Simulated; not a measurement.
A structure of Co 3C with twin stacking, 8 layers (in a parent form that need not be the stable one; started ferromagnetic) off equilibrium:

```xyz
8
Lattice="2.4903 0.0000 0.0000 -1.2452 2.1567 0.0000 0.0000 0.0000 16.2668" Properties=species:S:1:pos:R:3 pbc="T T T"
Co     0.0000     0.0000     0.0000
Co     0.0000     1.4378     2.0333
Co     0.0000     2.8756     4.0667
Co     0.0000     0.0000     6.1000
Co     0.0000     1.4378     8.1334
Co     0.0000     0.0000    10.1667
Co     0.0000     2.8756    12.2001
Co     0.0000     1.4378    14.2334
```
Starting moments (μB, in the order of the record's atoms Co Co Co Co Co Co Co Co): 1.7 1.7 1.7 1.7 1.7 1.7 1.7 1.7.

Method: PBE (plane waves to 420 eV, PAW). No spin–orbit coupling. Its k-point mesh 21×21×3, Fermi–Dirac width 0.05 eV.

Task: What forces act on the atoms (eV/Å, in the order given), and what is the pressure?

Result: 
| atom | Fx | Fy | Fz |
|---|---|---|---|
| Co1 | 0.000 | 0.000 | 0.000 |
| Co2 | 0.000 | 0.000 | -0.073 |
| Co3 | 0.000 | 0.000 | 0.000 |
| Co4 | 0.000 | 0.000 | 0.073 |
| Co5 | 0.000 | 0.000 | 0.000 |
| Co6 | 0.000 | 0.000 | -0.073 |
| Co7 | 0.000 | 0.000 | 0.000 |
| Co8 | 0.000 | 0.000 | 0.073 |

Pressure: -0.35 GPa.
